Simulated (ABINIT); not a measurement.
Worked example: self-consistent single point of N2 (P4_2/mnm, 4 atoms in the cell) in ABINIT

Level of theory: PBEsol, norm-conserving pseudopotentials (PseudoDojo nc-sr-04 PBEsol standard) (plane waves; ABINIT 10.0.3).

This input was run:

```
# N2, PseudoDojo nc-sr-04 PBEsol standard
pp_dirpath "./"
pseudos "N.upf"
acell 7.8373802094 7.8373802094 10.2588922730
rprim
         1.0000000000    0.0000000000    0.0000000000
         0.0000000000    1.0000000000    0.0000000000
         0.0000000000    0.0000000000    1.0000000000
natom 4
ntypat 1
znucl 7
typat 1 1 1 1
xred
         0.9042800000    0.9042800000    0.0000000000
         0.0957200000    0.0957200000    0.0000000000
         0.5957200000    0.4042800000    0.5000000000
         0.4042800000    0.5957200000    0.5000000000
ecut 42
occopt 1
nband 12
kptopt 1
ngkpt 6 6 4
nshiftk 1
shiftk 0 0 0
nstep 80
tolvrs 1.0e-10
diemac 6
prtwf 0
prtden 0
```

Output, abridged:

```
 Symmetries : space group P4_2/m n m (#136); Bravais tP (primitive tetrag.)

 -outvars: echo values of preprocessed input variables --------
            acell      7.8373802094E+00  7.8373802094E+00  1.0258892273E+01 Bohr
           diemac      6.00000000E+00
             ecut      4.20000000E+01 Hartree
              ixc     -116133
         kptrlatt        6    0    0      0    6    0      0    0    4
          kptrlen      4.10355691E+01
            natom           4
            nband          12
            ngfft          48      48      60
             nkpt          30
            nstep          80
             nsym          16
           ntypat           1
          spgroup         136
           tolvrs      1.00000000E-10
            typat      1  1  1  1
             xred      9.0428000000E-01  9.0428000000E-01  0.0000000000E+00
                       9.5720000000E-02  9.5720000000E-02  0.0000000000E+00
                       5.9572000000E-01  4.0428000000E-01  5.0000000000E-01
                       4.0428000000E-01  5.9572000000E-01  5.0000000000E-01
            znucl        7.00000

== DATASET  1 ==================================================================

 Real(R)+Recip(G) space primitive vectors, cartesian coordinates (Bohr,Bohr^-1):
 R(1)=  7.8373802  0.0000000  0.0000000  G(1)=  0.1275937  0.0000000  0.0000000
 R(2)=  0.0000000  7.8373802  0.0000000  G(2)=  0.0000000  0.1275937  0.0000000
 R(3)=  0.0000000  0.0000000 10.2588923  G(3)=  0.0000000  0.0000000  0.0974764
 Unit cell volume ucvol=  6.3014762E+02 bohr^3
 Angles (23,13,12)=  9.00000000E+01  9.00000000E+01  9.00000000E+01 degrees

 getcut: wavevector=  0.0000  0.0000  0.0000  ngfft=  48  48  60
         ecut(hartree)=     42.000   => boxcut(ratio)=   2.00475

12 -116133 1 -1 1058                          pspcod,pspxc,lmax,lloc,mmax
     nproj     2     2

   4.21206895E+02                                ecore*ucvol(ha*bohr**3)

_setup2: Arith. and geom. avg. npw (full set) are    8189.993    8189.976

--- !BeginCycle
solver: {iscf: 7, nstep: 80, nline: 4, wfoptalg: 0, }
tolerances: {tolvrs: 1.00E-10, }
...

     iter   Etot(hartree)      deltaE(h)  residm     vres2
 ETOT  1  -41.250740370262    -4.125E+01 1.217E-01 1.996E+02
 ETOT  2  -41.327433735683    -7.669E-02 4.451E-03 2.816E+01
 ETOT  3  -41.332673209097    -5.239E-03 1.770E-03 5.361E-01
 ETOT  4  -41.332679111935    -5.903E-06 1.541E-03 8.969E-03
 ETOT  5  -41.332679297008    -1.851E-07 1.319E-03 9.025E-04
 ETOT  6  -41.332679303993    -6.985E-09 2.707E-03 2.144E-05
 ETOT  7  -41.332679305340    -1.347E-09 1.651E-03 6.657E-07
 ETOT  8  -41.332679305384    -4.391E-11 2.489E-03 1.667E-08
 ETOT  9  -41.332679305388    -3.958E-12 1.070E-03 1.059E-09
 ETOT 10  -41.332679305389    -7.532E-13 1.135E-03 2.649E-11

 At SCF step   10       vres2   =  2.65E-11 < tolvrs=  1.00E-10 =>converged.

 Cartesian components of stress tensor (hartree/bohr^3)
  sigma(1 1)=  1.69505320E-04  sigma(3 2)=  0.00000000E+00
  sigma(2 2)=  1.69505320E-04  sigma(3 1)=  0.00000000E+00
  sigma(3 3)= -8.00547312E-06  sigma(2 1)=  0.00000000E+00

 ----iterations are completed or convergence reached----

 reduced coordinates (array xred) for    4 atoms
       0.904280000000      0.904280000000      0.000000000000
       0.095720000000      0.095720000000      0.000000000000
       0.595720000000      0.404280000000      0.500000000000
       0.404280000000      0.595720000000      0.500000000000
 cartesian forces (eV/Angstrom) at end:
    1      1.91439198941103     1.91439198941103    -0.00000000000000
    2     -1.91439198941103    -1.91439198941103    -0.00000000000000
    3     -1.91439198941103     1.91439198941103    -0.00000000000000
    4      1.91439198941103    -1.91439198941103    -0.00000000000000
 frms,max,avg= 1.5630945E+00 1.9143920E+00   0.000E+00  0.000E+00  0.000E+00 e/A
 length scales=  7.837380209400  7.837380209400 10.258892273000 bohr
              =  4.147362981869  4.147362981869  5.428771976252 angstroms
 Fermi (or HOMO) energy (hartree) =  -0.23998   Average Vxc (hartree)=  -0.23366
 Eigenvalues (hartree) for nkpt=  30  k points:
 kpt#   1, nband= 12, wtk=  0.00694, kpt=  0.0000  0.0000  0.0000 (reduced coord)
  -0.90458   -0.90250   -0.36691   -0.36691   -0.30960   -0.29025   -0.29025   -0.28700
  -0.27348   -0.24668    0.00800    0.03715
 prteigrs : prtvol=0 or 1, do not print more k-points.

--- !EnergyTerms
comment             : Components of total free energy in Hartree
kinetic             :  2.68068482771997E+01
hartree             :  1.72948144746434E+01
xc                  : -1.16277488416886E+01
Ewald energy        : -1.74761421363003E+01
psp_core            :  6.68425747652818E-01
local_psp           : -5.35398648021272E+01
non_local_psp       : -3.45901202476857E+00
total_energy        : -4.13326793053887E+01
total_energy_eV     : -1.12471940254121E+03
band_energy         : -8.48192309524679E+00
...

-Cartesian components of stress tensor (GPa)         [Pressure= -3.2462E+00 GPa]
- sigma(1 1)=  4.98701786E+00  sigma(3 2)=  0.00000000E+00
- sigma(2 2)=  4.98701786E+00  sigma(3 1)=  0.00000000E+00
- sigma(3 3)= -2.35529111E-01  sigma(2 1)=  0.00000000E+00

 Calculation completed.
```

The run converged in 10 iterations.

The starting cell comes from a database of computed structures (which also holds hypothetical and non-ambient phases and stackings), without a prior relaxation at this level. Its lattice was rescaled by a random factor within 2.5 % of one. The pressure of about -3 GPa comes mostly from the stretched N–N bonds, whose atoms are pulled towards each other, so it doesn't tell how far the cell is from its equilibrium volume. Forces in this geometry exceed 1 eV/Å.

Cost on one core of a shared machine: roughly 50 s.
